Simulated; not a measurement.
Ag, element substitutions

Base system: Ag in the hcp (Mg type) structure (space group P6_3/mmc, No. 194; a = 2.903 Å, c = 4.750 Å).

Each row replaces one element on all its sites; cell and atoms are relaxed.

The values are results of DFT with r2SCAN, PAW potentials and a 500 eV plane-wave cutoff, no spin-orbit coupling, earlier PAW set, not measurements.

| variant | lattice parameter a | c/a ratio |
|---|---|---|
| base | 5.486 bohr | 1.636 |
| Ag → Ni | (withheld) | 1.665 |
| Ag → Nb | (withheld) | (withheld) |
| Ag → Zn | (withheld) | 1.767 |

### Question
Some entries are withheld; estimate them.

### Answer

- Ag → Ni, lattice parameter a: 4.624 bohr
- Ag → Nb, lattice parameter a: 5.402 bohr
- Ag → Nb, c/a ratio: 1.835
- Ag → Zn, lattice parameter a: 5.002 bohr

The magnetic state is the one reached from the starting moments; the real material's order can differ, and small cells can't hold many antiferromagnetic ones. No phonon test of stability was made. For Nb in this form, whether it has been made was not checked. Spin-polarised in the final run: Ni; the other runs are not. This is not the structure that Ni has at room temperature and ambient pressure. This is not the structure that Ag has at room temperature and ambient pressure. This is not the structure that Nb has at room temperature and ambient pressure.
